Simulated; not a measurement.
## What pressure −1 GPa does to MgSe

Start from MgSe in the rock salt structure (space group Fm-3m, No. 225; a = 5.472 Å).

Perturbation: hydrostatic tension (pressure −1 GPa).

Calculations: Kohn–Sham DFT with the r2SCAN functional, run with PAW and 500 eV plane waves, no spin-orbit coupling. Γ-centred 10×10×10 mesh, Fermi–Dirac width 0.05 eV.

| quantity | base | changed | shift |
|---|---|---|---|
| volume per atom | 20.48 Å³ | 20.81 Å³ | +0.321 Å³ |
| density | 4.19 g/cm³ | 4.12 g/cm³ | -0.065 g/cm³ |
| lattice parameter a | 5.472 Å | 5.501 Å | +0.0284 Å |
| enthalpy H = E + PV relative to the base's energy | – | -0.13 eV/atom | – |
| band gap | 2.48 eV | 2.45 eV | -0.03 eV |
| gap character | indirect, Γ → X | indirect, Γ → X | – |
| smallest direct gap | 3.44 eV | 3.33 eV | -0.11 eV |
| mean gap deformation potential ΔEg/Δln V | – | -1.8 eV | – |
| electron mass | 0.48 mₑ along k, 0.25 mₑ across (at X) | 0.48 mₑ along k, 0.25 mₑ across (at X) | – |
| hole mass (degenerate bands, along [100]) | 0.20, 0.79, 0.79 mₑ (at Γ) | 0.20, 0.81, 0.81 mₑ (at Γ) | – |
| valley order (the lowest conduction-band minima on the path, energy above the VBM, named in the base's zone) | X along ⟨100⟩ 2.48 eV; Γ 3.44 eV | X along ⟨100⟩ 2.45 eV; Γ 3.33 eV | – |

Cost of the whole job for the changed cell (relaxation, final SCF and bands): about 18 core-seconds (a rough figure).

Load acts through the strain it causes; cell and atoms are relaxed under it. Effective masses come from finite differences of ±0.01 Å⁻¹. Along k means along the line from Γ to the band edge. Stability against distortions was not tested.
